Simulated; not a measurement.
Response to strain in C

The parent structure is C in the diamond structure (space group Fd-3m, No. 227; a = 3.5603 Å). Axes: x, y, z lie along the cube axes.

Strains are applied to the cell and any free atomic positions relax; under biaxial strain the out-of-plane vector relaxes too; under stress the whole cell relaxes.

Method: r2SCAN (plane waves to 500 eV, PAW, no SOC), earlier PAW set.

Notes on the quantities. pressure: mean of the normal stresses, compression positive. gap character: band edges are placed at the nearest sampled k-point, so a shift such as 71 % to 75 % along a line is within the sampling and shows no real movement.

```csv
case,smallest direct gap,shortest interatomic distance,pressure,gap character
base,5.89 eV,2.913 bohr,0.00 GPa,"indirect, Γ → Γ–X (71 % along)"
"biaxial strain −3.00 %, plane normal [110], relaxed out of plane",5.47 eV,2.831 bohr,28.58 GPa,"indirect, Γ → Γ–X (75 % along)"
"biaxial strain +1.45 %, plane normal [110], relaxed out of plane",5.49 eV,2.925 bohr,-11.51 GPa,"indirect, Γ → Γ–T (71 % along)"
"biaxial strain +2.46 %, plane normal [110], relaxed out of plane",5.22 eV,2.932 bohr,-18.71 GPa,"indirect, Γ → Γ–T (74 % along)"
"biaxial strain +1.13 %, plane normal [111], relaxed out of plane",5.71 eV,2.911 bohr,-9.18 GPa,"indirect, Γ → F–Γ (25 % along)"
isotropic strain −5.36 %,6.37 eV,2.757 bohr,100.23 GPa,–
isotropic strain −1.70 %,6.04 eV,2.864 bohr,25.42 GPa,"indirect, Γ → Γ–X (71 % along)"
isotropic strain +3.17 %,5.63 eV,3.006 bohr,-35.41 GPa,–
tensor shear ε_yz = −3.57 %,4.75 eV,2.849 bohr,2.59 GPa,"indirect, Γ → X"
"uniaxial stress, 3 GPa tension along z",5.86 eV,2.915 bohr,–,"indirect, Γ → Γ–X (75 % along)"
```

A biaxial case was relaxed in a doubled cell and then solved in the primitive one. Beyond what the load breaks, stability against distortions was not tested. Labels are those of the standard path for the cell's own space group.

The program is a first-principles code.
